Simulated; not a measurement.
# Habitual settings against a tight run: SrS (Fm-3m, 2 atoms in the cell)

Self-consistent single point.

```
CELL_PARAMETERS angstrom
      0.00000     3.06514     3.06514
      3.06514     0.00000     3.06514
      3.06514     3.06514     0.00000
ATOMIC_POSITIONS crystal
  Sr 0.00000 0.00000 0.00000
  S  0.50000 0.50000 0.50000
```

Level of theory: PBE (plane waves, PAW).

Base settings: basis.ecutwfc = 420 eV; kpoints.mp_grid.grid = 8 8 8; hamiltonian.xc = pbe; hamiltonian.pseudopotentials = {kind: paw} (the program's default PAW files); scf.occupations.method = fermi_dirac; scf.occupations.width = 0.02 eV.

Tight run (finer mesh or higher cutoff; not a proven limit): basis.ecutwfc: 420 eV → 590 eV; kpoints.mp_grid.grid: 8 8 8 → 11 11 11; scf.convergence.dr2_threshold: default (1e-07 eV) → 1e-09 eV. It gave top of the valence band (on the code's own zero) 5.30 eV; gap on the k-point mesh 2.61 eV; pressure -1.62 GPa.

Quick runs, as changes from the base:
- A: the base itself
- B: basis.ecutwfc: 420 eV → 335 eV; kpoints.mp_grid.grid: 8 8 8 → 6 6 6
- C: kpoints.mp_grid.grid: 8 8 8 → 4 4 4
- D: basis.ecutwfc: 420 eV → 250 eV; kpoints.mp_grid.grid: 8 8 8 → 1 1 1; scf.occupations.method: fermi_dirac → gaussian; scf.occupations.width: 0.02 eV → 0.5 eV
- E: basis.ecutwfc: 420 eV → 335 eV; kpoints.mp_grid.grid: 8 8 8 → 2 2 2; hamiltonian.xc: pbe → lda; scf.occupations.method: fermi_dirac → gaussian; scf.occupations.width: 0.02 eV → 0.136 eV [LDA (PW92)]
- F: kpoints.mp_grid.grid: 8 8 8 → 3 3 3; hamiltonian.xc: pbe → b3lyp [B3LYP]
- G: kpoints.mp_grid.grid: 8 8 8 → 4 4 4; hamiltonian.xc: pbe → hse06 [HSE06]

Dashes: gap of D, left out as unsure on this mesh or at this smearing; energy of E, F, G, another energy zero; count of F, G, another kind of functional, whose work the count does not hold.

Gaps are read on each run's own mesh, which may miss the band edges.

† marks runs with another functional, U, potentials or spin treatment: their distance from the tight run is not a convergence error alone.

The count of work is k-points × plane waves × bands × iterations; it is no time. 

Pressures in the table are the program's without its Pulay estimate, at a fixed set of plane waves; the tight run's value above holds the estimate.

The starting cell comes from a database of computed structures (which also holds hypothetical and non-ambient phases and stackings), without a prior relaxation at this level. Its lattice was rescaled by a random factor within 2.5 % of one.

| run | energy less tight (meV/atom) | pressure less tight (GPa) | gap on the mesh less tight (eV) | count of work / tight |
|---|---|---|---|---|
| A | 0.2 | 0.00 | -0.026 | 0.31 |
| B | 1.6 | -0.07 | -0.025 | 0.12 |
| C | 3.2 | 0.04 | -0.031 | 0.086 |
| D | 3476.5 | 19.61 | – | 0.0050 |
| E† | – | -1.95 | -0.447 | 0.023 |
| F† | – | 1.19 | 1.763 | – |
| G† | – | -0.53 | 0.940 | – |

Among the runs at the tight run's level, the energy misses run from 0.2 to 3476.5 meV/atom.

Left out of this page: 1 run of the series with a known weakness of the program.

Keys are those of the program.
